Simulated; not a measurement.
Run on LaAl2Cu3 (Cmmm, 6 atoms in the cell): zone-centre phonon calculation.

Method of the run: LDA (PW92), PAW files made with PBE (plane waves).

```yaml
crystal:
  lattice:
    - [2.68800, -4.51426, 0.00000]
    - [2.68800, 4.51426, 0.00000]
    - [0.00000, 0.00000, 4.17089]
  atoms:
    - { symbol: La, position: [0.00000, 0.00000, 0.00000] }
    - { symbol: Al, position: [0.50000, 0.00000, 0.50000] }
    - { symbol: Al, position: [0.00000, 0.50000, 0.50000] }
    - { symbol: Cu, position: [0.66109, 0.33891, 0.00000] }
    - { symbol: Cu, position: [0.33891, 0.66109, 0.00000] }
    - { symbol: Cu, position: [0.50000, 0.50000, 0.50000] }
```

Reference input (self-consistent single point, DFT, PBEsol, plane waves, PAW files made with PBE): kpoints.mp_grid.grid = 5 5 6; hamiltonian.xc = pbesol; hamiltonian.pseudopotentials = {kind: paw} (the program's default PAW files); scf.occupations.method = fermi_dirac; scf.occupations.width = 0.0073 Ry. This run's input differs from it in these lines:

Input:
```diff
@@ -15,3 +15,3 @@
 hamiltonian:
-  xc: pbesol
+  xc: lda
   pseudopotentials: { paw: { folder: ./paw }, kind: paw }
@@ -19,6 +19,4 @@
   occupations: { method: fermi_dirac, width: 0.0073 Ry }
-output:
-  forces: true
-  eigenvalues: true
-  stress: true
+phonons:
+  method: dfpt
```

The program printed (abridged):

```
SCF iter   1: F=—  HF=-26805.592621 eV  |F-HF|=—  |Δ(HF+E_count)|=         —  Δρ=1.38e0  dr2=2.25e3  ethr=3.10e-3  ⟨swp⟩=6.2  Hψ=8555  notcnv=0
all-band conjugate gradients solve this SCF's bands
preconditioner: auto → Kerker (q_TF=auto, 2.590 Å⁻¹)
SCF iter   2: F=—  HF=-26775.691163 eV  |F-HF|=—  |Δ(HF+E_count)|=    2.99e1  Δρ=2.10e-1  dr2=6.30e1  ethr=3.10e-3  ⟨swp⟩=5.9  Hψ=17076  notcnv=0  defer=5
   [... lines left out ...]
SCF iter  19: F=—  HF=-26771.415983 eV  |F-HF|=—  |Δ(HF+E_count)|=   2.66e-9  Δρ=2.95e-6  dr2=6.11e-9  ethr=2.18e-11  ⟨swp⟩=2.4  Hψ=4280  notcnv=0  defer=71
SCF iter  20: F=—  HF=-26771.415983 eV  |F-HF|=—  |Δ(HF+E_count)|=   1.27e-9  Δρ=8.57e-7  dr2=5.39e-10  ethr=8.26e-12  ⟨swp⟩=2.1  Hψ=3276  notcnv=0  defer=71
SCF iter  21: F=—  HF=-26771.415983 eV  |F-HF|=—  |Δ(HF+E_count)|=  1.60e-10  Δρ=2.47e-7  dr2=3.95e-11  ethr=1.00e-12  ⟨swp⟩=2.2  Hψ=3688  notcnv=0  defer=71
SCF iter  22: F=-26771.415983 eV  HF=-26771.415983 eV  |F-HF|=7.28e-12  |Δ(HF+E_count)|=  1.46e-11  Δρ=2.49e-8  dr2=8.40e-13  ethr=1.00e-12  ⟨swp⟩=11.8  Hψ=13042  notcnv=0
SCF 1 converged in 22 iterations: F = -26771.415983 eV  dr2 = 8.40e-13
DFPT response loops at Γ: preconditioner auto → Kerker (q_TF=auto, 2.590 Å⁻¹) (partly filled bands, converged f_vac=0.000) …
WARN: q = [0.0000, 0.0000, 0.0000]: the response loops show signs that the electronic state is unstable, or barely stable, against a charge, spin or orbital …
   [... lines left out ...]
Free energy (F): -26771.415983 eV
Fermi energy:    11.876044 eV
   [... lines left out ...]
  ASR residual: 2.601e-4 → 0.000e0 eV/Å²; symmetrization residual: 8.936e-5 eV/Å²
  ASR residual per site (eV/Å²): 9.15e-5 2.53e-4 2.53e-4 1.47e-4 1.47e-4 2.60e-4
  Γ frequencies (cm⁻¹): 0.00 0.00 0.00 100.09 109.79 111.44 113.61 135.13 143.63 145.21 154.98 174.30 188.23 210.48 215.37 232.17 266.18 354.24
  non-analytic LO–TO correction: not included (Born effective charges unavailable; polar crystals: no LO–TO splitting at Γ)
```

The run converged in 22 iterations. 

Summary of the result:
- Free energy E − TS (on the zero of these files): -26771.4160 eV
- Fermi level (on the code's own zero): 11.88 eV
- Zone-centre frequencies (cm⁻¹; negative means imaginary): 0, 0, 0, 100, 110, 111, 114, 135, 144, 145, 155, 174, 188, 210, 215, 232, 266, 354

The starting cell comes from a database of computed structures (which also holds hypothetical and non-ambient phases and stackings), without a prior relaxation at this level. Its lattice was rescaled by a random factor within 2.5 % of one. Spin polarisation is off.

Cost on one core of a shared machine: roughly 8 min.
